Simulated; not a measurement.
(Al,Ga)(P,As) alloys, zinc blende start, 16-atom cells

Cells and atoms relaxed. Order is of the Al/Ga sites alone (0 as in a random mix, negative unlike neighbours favoured); cells of high symmetry are ordered arrangements. Cell (4) has 0 in the first shell but isn't random: on its Al/Ga sites, all second neighbours are unlike. Enthalpies are against the four end members (AlP, AlAs, GaP, GaAs) in the zinc blende type, each weighted by the product of its two site fractions; another split of the same composition among them would give other values.

Method: PBE (plane waves to 420 eV, PAW). Scalar-relativistic, without spin–orbit coupling; PBE gaps are too small against experiment.

| site fractions | space group | order in the first shell | volume (Å³/atom) | mixing enthalpy (meV a site of the first mixed sublattice) | PBE gap (eV) |
|---|---|---|---|---|---|
| (1) Al 0.250, Ga 0.750, P 0.750, As 0.250 | P1 | -0.11 | 21.53 | 23 | 1.24 |
| (2) Al 0.375, Ga 0.625, P 0.500, As 0.500 | P1 | -0.07 | 22.19 | 32 | (withheld) |
| (3) Al 0.500, Ga 0.500, P 0.250, As 0.750 | P1 | -0.17 | 22.88 | 16 | 0.93 |
| (4) Al 0.500, Ga 0.500, P 0.250, As 0.750 | Imm2 | 0.00 | 22.88 | 11 | 0.91 |
| (5) Al 0.500, Ga 0.500, P 0.250, As 0.750 | Cmm2 | -0.33 | 22.87 | 19 | 1.11 |
| (6) Al 0.500, Ga 0.500, P 0.250, As 0.750 | C2 | -0.33 | 22.89 | 21 | 1.00 |
| (7) Al 0.500, Ga 0.500, P 0.250, As 0.750 | Ima2 | -0.17 | 22.87 | 11 | 1.02 |

Q: What belongs in the gaps?

A: 
- (2) Al 0.375, Ga 0.625, P 0.500, As 0.500, PBE gap (eV): 1.06
